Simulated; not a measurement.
The reference is AlP in the zinc blende structure (space group F-43m, No. 216; a = 5.508 Å). Axes: x, y, z lie along the cube axes.

Method: DFT with PBE, PAW potentials and a 420 eV plane-wave cutoff, no SOC.

A first run, uniaxial strain ε_zz = +0.81 %, gives secant values C11 ≈ 120 GPa and C12 ≈ 59 GPa from its stress. A second run applies biaxial strain +1.86 %, plane normal [001], relaxed out of plane.

### Question
What does linear elasticity predict for −ε⊥/ε∥ in the second run, and what does the run give?

### Answer
Linear elasticity: 2 C12/C11 = 0.98. The run gives 0.99; any difference comes from nonlinear terms at these strains and numerical noise.

Whether these cells are dynamically stable was not tested.
